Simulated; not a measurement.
CsPbCl3, response to strain

Start from CsPbCl₃ in the cubic perovskite structure (space group Pm-3m, No. 221).

```yaml
crystal:
  lattice:
    - [5.52086, 0.00000, 0.00000]
    - [0.00000, 5.52086, 0.00000]
    - [0.00000, 0.00000, 5.52086]
  atoms:
    - { symbol: Cs, position: [0.00000, 0.00000, 0.00000] }
    - { symbol: Pb, position: [0.50000, 0.50000, 0.50000] }
    - { symbol: Cl, position: [0.50000, 0.00000, 0.50000] }
    - { symbol: Cl, position: [0.00000, 0.50000, 0.50000] }
    - { symbol: Cl, position: [0.50000, 0.50000, 0.00000] }
```

Strains are applied to the cell and any free atomic positions relax.

The values are results of LDA, PAW, 420 eV (scalar-relativistic without spin-orbit coupling), not measurements.

| case | shortest interatomic distance | pressure | band gap |
|---|---|---|---|
| base | 2.760 Å | 0.00 GPa | 1.53 eV |
| isotropic strain −3.00 % | 2.678 Å | 3.35 GPa | 1.02 eV |
| isotropic strain −2.40 % | 2.694 Å | 2.56 GPa | ? |
| isotropic strain −1.80 % | 2.711 Å | 1.83 GPa | 1.24 eV |
| isotropic strain −1.20 % | 2.727 Å | 1.17 GPa | ? |
| isotropic strain −0.60 % | 2.744 Å | ? | 1.44 eV |

Question: What belongs in the blanks?

Answer: 
- isotropic strain −2.40 %, band gap: 1.13 eV
- isotropic strain −1.20 %, band gap: 1.34 eV
- isotropic strain −0.60 %, pressure: 0.56 GPa

With Pb present, leaving out spin-orbit coupling can change the band edges. Stability against distortions was not tested. Many cubic perovskites are stable only at high temperature; tilts and polar distortions were not tested. This is not the structure that CsPbCl3 has at room temperature and ambient pressure.
